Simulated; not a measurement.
**Response to strain in Li**

Consider Li in the bcc (W type) structure (space group Im-3m, No. 229; a = 3.435 Å; relaxed with 0.1 eV smearing).

Strains are applied to the cell and any free atomic positions relax.

Level of theory: DFT with PBE, PAW potentials and a 420 eV plane-wave cutoff, spin-orbit coupling left out.

Notes on the quantities. energy relative to the base: free energy F.

```json
[
 {"variant": "base", "energy relative to the base": "0 meV/atom", "volume per atom": "20.27 Å³"},
 {"variant": "isotropic strain −3.00 %", "energy relative to the base": "+7.7 meV/atom", "volume per atom": "18.50 Å³"},
 {"variant": "isotropic strain −1.50 %", "energy relative to the base": "+1.9 meV/atom", "volume per atom": "19.37 Å³"},
 {"variant": "isotropic strain −1.00 %", "energy relative to the base": "+0.8 meV/atom", "volume per atom": "19.67 Å³"},
 {"variant": "isotropic strain +0.50 %", "energy relative to the base": "+0.2 meV/atom", "volume per atom": "20.57 Å³"},
 {"variant": "isotropic strain +1.00 %", "energy relative to the base": "+0.7 meV/atom", "volume per atom": "20.88 Å³"},
 {"variant": "isotropic strain +1.50 %", "energy relative to the base": "+1.7 meV/atom", "volume per atom": "21.19 Å³"},
 {"variant": "isotropic strain +2.00 %", "energy relative to the base": "+3.0 meV/atom", "volume per atom": "21.51 Å³"},
 {"variant": "isotropic strain +2.50 %", "energy relative to the base": "+4.6 meV/atom", "volume per atom": "21.83 Å³"},
 {"variant": "isotropic strain +3.00 %", "energy relative to the base": "+6.6 meV/atom", "volume per atom": "22.15 Å³"}
]
```

Stability against distortions was not tested.
